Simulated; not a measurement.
Start from ScCuO2 (space group P6_3/mmc, No. 194; a = 3.203 Å, c = 11.284 Å).

Levels (PAW): PBEsol (420 eV, no spin-orbit coupling); HSE06 (420 eV, no spin-orbit coupling).

Its gap is 2.33 eV with PBEsol and 3.68 eV with HSE06.

Now apply this change: Se takes the place of O on all its sites, then cell and atoms are relaxed.

With PBEsol the gap becomes 0.62 eV.

**Question.** If the HSE06 correction stayed the same, what would the HSE06 gap be, and what does the HSE06 run give?

**Answer.** A rigid correction of +1.35 eV gives 1.97 eV. The HSE06 run gives 1.71 eV, so the correction itself changes by -0.26 eV.

Single points use the geometry relaxed with PBEsol. HSE06 was sampled on its mesh, a few special points and the semilocal edge points, so its gap is an upper bound. Stability against distortions was not tested. As relaxed here, ScCuSe2 is a hypothetical phase, not in the database extracts checked. No Hubbard U is applied. The final runs are not spin-polarised.
